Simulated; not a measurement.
MgSe (Fm-3m), r2SCAN with spin-orbit coupling, rigid bands run with an electronic-structure code: Condition of this run: hydrostatic pressure 5 GPa (the target of the relaxation). band gap 2.45 eV, N_c = 1.36e19 cm⁻³ and N_v = 4.40e19 cm⁻³ at 300 K, conductivity masses of 0.310 mₑ (electrons) and 0.895 mₑ (holes). Take k_BT = 0.02585 eV.

Task: Find the intrinsic carrier density and the intrinsic Fermi level.

Result: n_i = √(N_c N_v) exp(−E_g/2k_BT) = 2.45e19 × exp(−47.39) = 6.4e-2 cm⁻³. The level lies (k_BT/2) ln(N_v/N_c) = 15 meV from mid-gap (positive towards the conduction band). Each 0.1 eV added to the gap lowers n_i by a factor of 6.9.

Task: What thermal injection velocity √(2k_BT/πm) limits a ballistic channel?

Result: 9.66e6 cm/s for electrons and 5.69e6 cm/s for holes, a ratio of √(m_h/m_e) = 1.70, for dilute carriers.

Task: What built-in voltage has an abrupt junction with N_A = 1e17 and N_D = 1e17 cm⁻³, all dopants ionised?

Result: V_bi = E_g/e − (k_BT/e) ln(N_c N_v/(N_A N_D)) = 2.45 − 0.02585 × 11.00 = 2.17 V. It follows the computed gap one for one.

Rigid, parabolic bands with the computed gap; masses take one relaxation time for all states.
